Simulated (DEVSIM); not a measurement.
System: TiN/SiO2/p-Ge capacitor, at 300 K.

Layer 1 from the left is SiO2, thickness (nm) 1.00. Layer 2 from the left is Ge, thickness (nm) 430, Na (cm⁻³) 1.9e18.

Metal gate on the left, work function 4.7 eV. Fixed charge at the semiconductor interface 0 cm⁻² (in units of +e); interface traps 5.4e10 cm⁻² eV⁻¹, uniform in energy, neutral level at 0.7 of the gap above the valence band.

Constants are typed, rounded textbook-type inputs, not results; the design itself was drawn at random and stands for no fabricated device. Values at 300 K.

SiO2: gap (eV) 9, affinity (eV) 0.9, permittivity 3.9. Ge: gap (eV) 0.664, affinity (eV) 4, permittivity 16, Nc (cm⁻³) 1.04e19, Nv (cm⁻³) 6e18.

DEVSIM, 1D Poisson equation in equilibrium, Boltzmann statistics, complete ionisation; no quantum confinement or tunnelling. Metal contacts follow the ideal Schottky-Mott rule: no Fermi-level pinning, no interface dipoles.

Problem. What does the simulation give for the threshold voltage (band bending 2φF), the flat-band voltage, the minimum of the low-frequency capacitance?

Solution. threshold voltage (band bending 2φF) 0.86 V; flat-band voltage 0.06 V; minimum of the low-frequency capacitance 0.586 μF/cm².
